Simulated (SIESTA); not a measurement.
# A short convergence ladder for NaBr (I4mm, 2 atoms in the cell)

```
NaBr
1.0
    0.00000     2.97008     2.97008
    2.97008     0.00000     2.97008
    2.97008     2.97008     0.00000
Na Br
1 1
Direct
  0.00842   0.00842   0.99158
  0.50000   0.50000   0.50000
```

Base method: GGA PBE, numerical atomic orbitals DZP, PseudoDojo PBE standard norm-conserving potentials (rewritten from UPF to PSML) (SIESTA 5.4.2).

Base settings: XC.functional = GGA; XC.authors = PBE; potentials = PseudoDojo PBE standard; PAO.BasisSize = DZP; PAO.EnergyShift = 0.01 Ry; MeshCutoff = 350 Ry; kgrid.MonkhorstPack = 7 7 7; OccupationFunction = FD; ElectronicTemperature = 232.09 K; MaxSCFIterations = 150.

**The width of Fermi-Dirac smearing**

The mesh stays at the base's, so the ladder's end is converged at best in this setting alone.

Only quantities that move along the ladder and can be compared are tabulated.

| ElectronicTemperature | free energy less the last step's (meV/atom) | pressure (GPa) | gap on the mesh (eV) |
|---|---|---|---|
| 11604.5 K | -88.62 | 2.03 | 4.354 |
| 5802.26 K | -1.67 | 0.91 | 4.307 |
| 2320.9 K | 0.00 | 0.87 | 4.305 |
| 1160.45 K | 0.00 | 0.87 | 4.305 |

Widest ElectronicTemperature that holds the free energy within 5 meV/atom of the last step, with all finer ones: 5802.26 K; the step before is off by 89 meV/atom.

Widest ElectronicTemperature that holds the pressure within 0.05 GPa of the last step, with all finer ones: 5802.26 K; the step before is off by 1.2 GPa.

Widest ElectronicTemperature that holds the gap on the mesh within 0.02 eV of the last step, with all finer ones: 5802.26 K; the step before is off by 0.049 eV.

On the base run: the starting cell has typed, rounded lattice constants, without a prior relaxation at this level. Its lattice was rescaled by up to half a per cent. One atom was moved a little off its site on purpose. Values carry the incompleteness of an atom-centred basis.
